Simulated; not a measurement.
Starting geometry of a relaxation of a model of amorphous Al42O67 on wurtzite AlN (0001), as a relaxation without the moments of this run left it. It is a model cell: composition and starting density were chosen by hand.

```xyz
229
Lattice="9.3908 0.0000 0.0000 0.0000 10.8435 0.0000 0.0000 0.0000 24.8967" Properties=species:S:1:pos:R:3 pbc="T T T"
Al     0.0419     1.7934     0.8519
Al     1.5656     4.4760     0.9504
Al     0.0280     7.1437     0.1539
Al     1.5689     9.9159     0.8903
Al     3.0708     1.7936     0.8971
Al     4.7094     4.5339     0.8937
Al     3.1165     7.2568     1.0083
Al     4.7215     9.8504     0.8724
Al     6.2690     1.8391     0.7852
Al     7.8569     4.4944     0.8424
Al     6.2328     7.2038     0.8791
Al     7.8232     9.8889     0.8899
Al     1.6076     0.8942     3.4164
Al     0.0289     3.5869     3.4218
Al     1.6442     6.2890     3.3663
Al     0.0512     9.0496     3.3254
Al     4.7571     0.8878     3.3792
Al     3.1996     3.5757     3.3850
Al     4.7546     6.3141     3.4243
Al     3.1779     9.0528     3.4360
Al     7.8582     0.9100     3.3393
Al     6.3129     3.6067     3.3927
Al     7.8519     6.2898     3.3417
Al     6.2922     9.0117     3.4098
Al     0.0391     1.7920     5.9115
Al     1.6198     4.4899     5.9015
Al     0.0572     7.2161     5.8604
Al     1.6073     9.9271     5.9031
Al     3.1903     1.7887     5.9232
Al     4.7473     4.4974     5.9180
Al     3.1864     7.2107     5.8976
Al     4.7466     9.9431     5.9167
Al     6.3092     1.7914     5.8988
Al     7.8783     4.4955     5.9110
Al     6.3091     7.2032     5.8982
Al     7.8855     9.9331     5.8701
Al     1.6069     0.8866     8.4107
Al     0.0560     3.5907     8.4521
Al     1.6069     6.3120     8.3844
Al     0.0597     9.0071     8.4159
Al     4.7571     0.8953     8.4768
Al     3.1827     3.6008     8.4334
Al     4.7343     6.2982     8.4439
Al     3.1858     9.0169     8.3857
Al     7.8655     0.8933     8.4022
Al     6.3110     3.5896     8.4279
Al     7.8874     6.3023     8.3807
Al     6.3266     9.0179     8.3412
Al     0.0097     1.7485    10.9509
Al     1.6227     4.5540    10.9189
Al     0.0319     7.1796    10.9420
Al     1.6554     9.9258    10.8900
Al     3.1399     1.7977    10.9217
Al     4.7677     4.4694    10.9672
Al     3.1217     7.2247    10.9265
Al     4.7996     9.8578    10.8636
Al     6.3472     1.8192    11.0322
Al     7.8719     4.5143    10.9179
Al     6.3309     7.2209    10.8321
Al     7.8793     9.9188    10.8343
N      1.5665     0.8622     0.2614
N      0.0638     3.5999     0.1913
N      1.5182     6.3229     0.8350
N      0.0005     8.9548     0.5598
N      4.6733     0.8683     0.4142
N      3.1463     3.6029     0.5602
N      4.5995     6.3493     0.3157
N      3.1186     9.0075     0.2664
N      7.8397     0.8805     0.5816
N      6.2684     3.6446     0.2089
N      7.7277     6.2788     0.2637
N      6.2913     8.9968     0.2208
N      0.0612     1.8043     2.7927
N      1.6047     4.4561     2.8824
N      0.0707     7.2101     2.9462
N      1.6302     9.9480     2.8118
N      3.1773     1.7600     2.8118
N      4.7574     4.5216     2.8176
N      3.2081     7.2509     2.8965
N      4.7420     9.9199     2.7770
N      6.2928     1.8268     2.7742
N      7.8801     4.4861     2.7568
N      6.2943     7.2177     2.7881
N      7.8372     9.9239     2.8323
N      1.6131     0.8963     5.3246
N      0.0423     3.5945     5.3170
N      1.6267     6.2974     5.3061
N      0.0542     9.0251     5.2679
N      4.7483     0.8894     5.2910
N      3.1923     3.5861     5.3121
N      4.7515     6.3000     5.3186
N      3.1850     9.0352     5.3334
N      7.8718     0.8980     5.2781
N      6.3141     3.6019     5.3051
N      7.8753     6.3015     5.2744
N      6.3021     9.0175     5.3167
N      0.0460     1.7963     7.8191
N      1.6141     4.4898     7.8198
N      0.0488     7.2190     7.7700
N      1.6121     9.9226     7.8102
N      3.1915     1.7859     7.8456
N      4.7465     4.4989     7.8301
N      3.1880     7.2069     7.8059
N      4.7493     9.9476     7.8179
N      6.2975     1.7892     7.8104
N      7.8834     4.4855     7.8164
N      6.3020     7.1923     7.7996
N      7.9009     9.9290     7.7831
N      1.5981     0.8861    10.3119
N      0.0660     3.5822    10.4033
N      1.5955     6.3183    10.2701
N      0.0813     9.0063    10.3562
N      4.7520     0.8886    10.4540
N      3.1821     3.6047    10.3482
N      4.7163     6.2938    10.3979
N      3.1948     9.0168    10.2763
N      7.8479     0.8941    10.2921
N      6.3125     3.5872    10.3267
N      7.8839     6.2931    10.2529
N      6.3445     9.0116    10.2034
Al     6.7715     1.9116    19.3029
Al     8.0588     9.8338    19.0198
Al     6.5671     8.9072    13.5162
Al     3.0113     3.8898    21.9393
Al     7.7886     0.8228    16.7187
Al     5.0454     7.8232    17.7639
Al     1.4507     6.3997    21.9612
Al     2.9232     7.7373    19.3536
Al     2.0364     4.6895    19.1266
Al     5.0683    10.1297    18.9129
Al     3.1104     5.1707    16.1403
Al     2.2730     2.2382    16.0941
Al     0.4483     2.4319    18.2471
Al     3.2286     9.1086    23.2548
Al     8.5444     0.2140    22.0844
Al     3.1230     3.6449    13.3687
Al     8.6105     4.1687    20.5728
Al     3.2988     9.0318    13.3413
Al     7.7575     6.4164    18.2267
Al     8.9929     7.4914    15.6819
Al     7.7325     6.3124    13.5506
Al     4.1818     1.4893    22.4872
Al     0.5752    10.3061    15.9682
Al     1.5739     0.8473    23.2321
Al     5.2155     2.5128    16.5921
Al     2.0448    10.5492    18.6911
Al     0.1810     4.7622    16.5306
Al     2.5145     8.3094    16.1028
Al     0.9380     9.0577    21.2986
Al     6.3861     8.9665    23.1871
Al     3.7987     2.1835    19.2925
Al     7.6664     0.6581    13.5787
Al     0.0600     3.4741    23.1691
Al     4.4631     6.4646    23.3042
Al     6.4005     3.7697    13.6672
Al     6.1652     3.9245    23.2068
Al     4.8901    10.6350    15.7739
Al     7.7307     6.1274    23.2600
Al     6.3321     5.0127    16.2831
Al     7.9331     7.3768    20.7056
Al     1.5006     6.3424    13.6468
Al     1.5197     0.8783    13.3922
O      8.5140     0.4303    15.1516
O      7.6703     4.6328    12.6702
O      6.1299    10.4213    14.4670
O      3.2916     7.4521    17.5458
O      6.1482     6.5622    17.3849
O      4.6300     8.4200    19.4673
O      7.7001     9.9906    12.5886
O      1.9697     9.1679    19.8025
O      2.3351     6.2280    20.0279
O      7.3552     7.6880    22.3559
O      7.4569     8.1529    19.1947
O      0.6612    10.2141    22.6909
O      0.9651     0.9807    19.1061
O      7.6073     7.8940    14.7025
O      0.1860     6.4638    23.3640
O      5.2237     9.4790    17.2132
O      0.5354     2.9628    16.4746
O      0.8774     8.6520    15.2395
O      4.6470     4.4543    16.6672
O      3.0447     5.5761    22.6377
O      8.0862     1.9558    18.0456
O      7.0117    10.4744    22.6233
O      7.8137     5.7199    19.9944
O      2.6531     6.5993    15.1464
O      7.9007     4.8455    17.1961
O      9.2958     1.7248    22.7986
O      4.7212     3.2910    22.4829
O      6.4717     5.4836    14.5976
O      6.0885     0.8962    16.6514
O      6.5903     7.3457    12.5555
O      2.4822     2.3392    22.7213
O      6.4131     3.1780    15.3962
O      3.1191     3.6699    20.1547
O      2.7052     3.7277    15.0708
O      3.6824     0.3445    18.8787
O      9.3857     6.8452    12.7003
O      4.6590     1.4761    20.7827
O      1.8237     5.1227    17.3719
O      8.8925    10.0822    20.5637
O      6.6693     2.0056    12.8325
O      0.8544     4.4246    21.8012
O      2.7026     7.4769    12.6808
O      8.6676    10.2088    17.3789
O      1.9436     9.8227    17.1041
O      3.6535     9.2905    15.0596
O      2.0423    10.1609    12.6779
O      0.1022     5.8218    14.9891
O      4.8612     9.3444    12.5784
O      7.5896     2.7345    20.5989
O      3.9273     1.4459    15.8621
O      2.1850     8.0955    22.2976
O      4.7596     4.0607    12.7793
O      7.8997     4.2952    22.7203
O      5.9463     5.6570    22.9026
O      3.2080    10.8058    22.8046
O      5.2626     1.2030    23.9929
O      9.1340     7.0963    17.3603
O      2.5208     2.5402    17.9274
O      1.9530     4.8080    12.6984
O      0.4118     3.9266    19.2411
O      2.7490     2.0202    12.7171
O      6.6127     0.0454    19.3229
O      1.5697     0.8072    15.1470
O      5.3475     2.5962    18.4434
O      0.2435     7.4385    20.9754
O      4.7525     8.2309    22.8981
O      9.3419     1.3333    12.7149
```

The numbers are results of PBE, scalar-relativistic without spin-orbit coupling (plane waves to 420 eV, PAW), not measurements. Sampling: a 2×1×1 Γ-centred mesh; Fermi-Dirac width 0.01 eV; collinear spin, started from moments on atoms (at the end a net moment of 0.0 μB, with unpaired spins of both signs, a broken-symmetry state; no other order was tried). The cell may change along c alone.

Cut-offs for bonds: Al-Al 2.66 Å, Al-N 2.16 Å, Al-O 2.32 Å, N-N 1.70 Å, N-O 1.64 Å, O-O 1.58 Å. Two cations that share two anions don't count as bonded, nor two that share one unless they lie closer than Al-Al 2.59 Å.

### Question
What does the relaxation do?

### Answer
The energy falls by 2 meV/atom in 39 steps, and the largest force component goes from 0.49 to 0.029 eV/Å. The calculation finished and met its thresholds. The volume changes by -0.2 %, to 2529.2 Å³ (the energy change holds a step of up to some meV/atom where a fresh plane-wave basis is taken at the new cell). Stress components of up to 1.9 GPa stay. Mean coordination at one set of cut-offs (metal atoms count anions alone where O, N, F or Cl are present; crystal and film together): Al 4.23 to 4.25, N 3.92 to 3.92, O 2.96 to 2.99.

### Question
Which 6 atoms move most, and how (Å, apart from the cell's own change and a common shift)?

### Answer

```
atom      dx     dy     dz
-----  -----  -----  -----
O175   -0.59  -0.37   0.07
O220   -0.34  -0.49   0.13
Al137  -0.43   0.09  -0.13
O211   -0.42   0.14  -0.07
O201   -0.19  -0.35   0.20
O203    0.39   0.02   0.20
```
